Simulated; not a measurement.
Step 4 of a relaxation of a melt-quenched model of amorphous IGZO (In9Ga9Zn9O35). It is a model cell: composition and starting density were chosen by hand, and all elements were melted together.

```xyz
62
Lattice="9.2127 0.0000 0.0000 0.0000 9.2127 0.0000 0.0000 0.0000 9.2127" Properties=species:S:1:pos:R:3 pbc="T T T"
In     7.3553     7.5062     0.9110
In     7.4610     1.2707     6.3045
In     4.6936     7.5029     3.6356
In     3.3936     1.3407     2.4125
In     3.1342     0.7192     8.4770
In     6.4652     4.6061     4.9698
In     4.3113     1.8746     5.4559
In     8.2297     7.7429     4.1714
In     8.3688     4.3663     2.0035
Ga     2.6322     7.3087     6.4453
Ga     0.6107     5.7895     8.5317
Ga     4.0964     6.9894     0.1247
Ga     0.6910     2.9535     7.3172
Ga     6.4320     1.6106     0.4221
Ga     5.9929     7.2932     6.8714
Ga     3.3916     4.3855     3.8253
Ga     0.2932     0.5672     2.1183
Ga     3.4407     4.4232     7.5062
Zn     1.7361     6.8366     2.3204
Zn     0.7190     2.5395     4.0950
Zn     1.8942     3.5375     0.9643
Zn     0.2001     9.0863     8.5349
Zn     6.9425     4.3782     8.2266
Zn     6.6121     1.2918     3.2962
Zn     5.2604     4.3812     1.5367
Zn     1.3680     0.2862     5.2695
Zn     0.7021     5.4327     5.1751
O      6.3781     2.4935     4.9700
O      2.7598     7.7989     8.2818
O      6.7891     5.6159     6.7408
O      4.3857     7.1392     5.7649
O      3.0732     0.4818     6.3912
O      1.8001     0.3780     3.3601
O      6.5383     2.3817     7.9397
O      8.7676     7.2772     8.4855
O      2.7247     2.6933     4.3098
O      5.0784     5.2353     3.4703
O      5.6776     7.7899     8.6487
O      6.6248     2.7964     1.8997
O      8.9365     4.0870     8.4245
O      4.6226     1.0940     0.6502
O      4.3372     5.1650     8.9392
O      7.8809     0.4370     0.7103
O      1.0754     5.3548     1.1000
O      3.5634     7.4324     1.8448
O      1.9248     5.5499     7.1088
O      1.4925     0.7515     0.5819
O      0.0369     7.8160     2.2479
O      3.5443     3.5058     2.0113
O      0.2630     1.1257     6.9560
O      6.9226     5.3516     0.8365
O      7.0284     8.4788     5.8785
O      0.2041     3.5601     5.6362
O      4.8069     0.5566     3.7874
O      8.2023     5.4716     3.9393
O      4.3220     4.0023     5.9509
O      2.4053     2.9498     8.1961
O      2.2240     5.7852     3.9756
O      8.4538     0.8147     3.9090
O      6.5642     7.9047     2.8451
O      0.4553     2.7129     2.1684
O      0.9333     7.6057     5.6070
```

The numbers are results of PBE, scalar-relativistic without spin-orbit coupling (plane waves to 420 eV, PAW), not measurements. Sampling: the zone centre alone; Fermi-Dirac width 0.02 eV; no spin polarisation.

Question: List the forces that the calculation returns.

Answer: 
```csv
atom,Fx,Fy,Fz
In1,0.01,-0.06,0.03
In2,-0.03,0.13,0.01
In3,0.02,0.01,0.07
In4,-0.02,0.09,0.07
In5,-0.07,0.13,-0.29
In6,-0.11,-0.05,0.07
In7,0.03,0.09,0.15
In8,0.01,0.05,0.03
In9,-0.04,0.03,-0.02
Ga10,-0.08,0.11,0.08
Ga11,-0.05,0.04,0.03
Ga12,0.04,0.05,-0.01
Ga13,0.05,-0.05,-0.09
Ga14,-0.02,0.07,-0.11
Ga15,-0.04,-0.06,0.01
Ga16,0.04,-0.16,0.01
Ga17,-0.02,-0.03,0.04
Ga18,0.12,-0.10,-0.09
Zn19,-0.05,-0.03,0.04
Zn20,0.11,-0.11,-0.04
Zn21,0.05,-0.06,-0.08
Zn22,0.06,0.01,0.02
Zn23,-0.02,-0.06,0.00
Zn24,0.06,0.03,-0.05
Zn25,0.03,-0.01,-0.05
Zn26,0.10,0.07,0.06
Zn27,-0.01,0.00,-0.07
O28,0.00,-0.07,0.05
O29,0.02,-0.10,0.05
O30,-0.01,0.06,-0.03
O31,0.04,0.00,0.00
O32,0.02,0.09,0.06
O33,-0.07,-0.01,-0.19
O34,-0.02,0.03,-0.01
O35,0.00,-0.01,-0.02
O36,-0.05,0.02,-0.05
O37,0.01,0.04,-0.01
O38,-0.01,-0.03,0.06
O39,-0.01,0.01,-0.01
O40,0.05,0.01,-0.01
O41,-0.04,-0.04,0.06
O42,-0.01,0.04,0.02
O43,0.06,-0.03,0.01
O44,-0.02,-0.02,-0.03
O45,0.03,-0.02,-0.05
O46,-0.06,-0.04,0.03
O47,-0.01,0.03,0.04
O48,0.01,0.05,-0.03
O49,-0.01,0.01,-0.04
O50,-0.03,-0.04,0.11
O51,0.00,0.00,0.03
O52,-0.05,-0.03,0.01
O53,-0.06,0.13,0.02
O54,-0.05,-0.03,-0.02
O55,0.02,-0.04,0.01
O56,0.03,0.04,0.10
O57,-0.01,-0.03,-0.02
O58,-0.02,0.00,-0.06
O59,0.02,0.02,0.04
O60,0.02,-0.02,-0.04
O61,0.02,-0.02,0.09
O62,0.01,-0.09,0.00
```
(forces in eV/Å)
